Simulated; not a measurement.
Start of a relaxation of (CaS)4/(LiBr)16 rock salt (001) superlattice on LiBr:

```
CELL_PARAMETERS angstrom
      3.89616     0.00000     0.00000
      0.00000     3.89616     0.00000
      0.00000     0.00000    55.81400
ATOMIC_POSITIONS crystal
  Ca 0.00000 0.00000 0.00000
  S  0.50000 0.50000 0.00000
  Ca 0.50000 0.50000 0.05256
  S  0.00000 0.00000 0.05256
  Ca 0.00000 0.00000 0.10512
  S  0.50000 0.50000 0.10512
  Ca 0.50000 0.50000 0.15768
  S  0.00000 0.00000 0.15768
  Li 0.00000 0.00000 0.20863
  Br 0.50000 0.50000 0.20863
  Li 0.50000 0.50000 0.25800
  Br 0.00000 0.00000 0.25800
  Li 0.00000 0.00000 0.30736
  Br 0.50000 0.50000 0.30736
  Li 0.50000 0.50000 0.35672
  Br 0.00000 0.00000 0.35672
  Li 0.00000 0.00000 0.40608
  Br 0.50000 0.50000 0.40608
  Li 0.50000 0.50000 0.45544
  Br 0.00000 0.00000 0.45544
  Li 0.00000 0.00000 0.50480
  Br 0.50000 0.50000 0.50480
  Li 0.50000 0.50000 0.55416
  Br 0.00000 0.00000 0.55416
  Li 0.00000 0.00000 0.60352
  Br 0.50000 0.50000 0.60352
  Li 0.50000 0.50000 0.65288
  Br 0.00000 0.00000 0.65288
  Li 0.00000 0.00000 0.70224
  Br 0.50000 0.50000 0.70224
  Li 0.50000 0.50000 0.75160
  Br 0.00000 0.00000 0.75160
  Li 0.00000 0.00000 0.80096
  Br 0.50000 0.50000 0.80096
  Li 0.50000 0.50000 0.85032
  Br 0.00000 0.00000 0.85032
  Li 0.00000 0.00000 0.89968
  Br 0.50000 0.50000 0.89968
  Li 0.50000 0.50000 0.94904
  Br 0.00000 0.00000 0.94904
```

Computed with PBE (plane waves to 420 eV, PAW). Spin–orbit coupling is left out. Its k-point mesh 6×6×1, Fermi–Dirac width 0.01 eV.

Held fixed: cell quantities a, b, angles; free forces relaxed under 0.02 eV/Å.

What does it relax into, and how much energy is released?

The energy falls by 0.152 eV, and the end has space group P4/nmm, which the start had and the run cannot lower.

```
CELL_PARAMETERS angstrom
      3.89616     0.00000     0.00000
      0.00000     3.89616     0.00000
      0.00000     0.00000    55.89503
ATOMIC_POSITIONS crystal
  Ca 0.00000 0.00000 0.00176
  S  0.50000 0.50000 0.00063
  Ca 0.50000 0.50000 0.05271
  S  0.00000 0.00000 0.05311
  Ca 0.00000 0.00000 0.10497
  S  0.50000 0.50000 0.10456
  Ca 0.50000 0.50000 0.15592
  S  0.00000 0.00000 0.15704
  Li 0.00000 0.00000 0.20377
  Br 0.50000 0.50000 0.20885
  Li 0.50000 0.50000 0.25951
  Br 0.00000 0.00000 0.25803
  Li 0.00000 0.00000 0.30707
  Br 0.50000 0.50000 0.30769
  Li 0.50000 0.50000 0.35711
  Br 0.00000 0.00000 0.35687
  Li 0.00000 0.00000 0.40613
  Br 0.50000 0.50000 0.40623
  Li 0.50000 0.50000 0.45556
  Br 0.00000 0.00000 0.45552
  Li 0.00000 0.00000 0.50483
  Br 0.50000 0.50000 0.50485
  Li 0.50000 0.50000 0.55418
  Br 0.00000 0.00000 0.55417
  Li 0.00000 0.00000 0.60349
  Br 0.50000 0.50000 0.60350
  Li 0.50000 0.50000 0.65284
  Br 0.00000 0.00000 0.65282
  Li 0.00000 0.00000 0.70211
  Br 0.50000 0.50000 0.70215
  Li 0.50000 0.50000 0.75154
  Br 0.00000 0.00000 0.75145
  Li 0.00000 0.00000 0.80057
  Br 0.50000 0.50000 0.80080
  Li 0.50000 0.50000 0.85061
  Br 0.00000 0.00000 0.84998
  Li 0.00000 0.00000 0.89816
  Br 0.50000 0.50000 0.89965
  Li 0.50000 0.50000 0.95391
  Br 0.00000 0.00000 0.94882
```
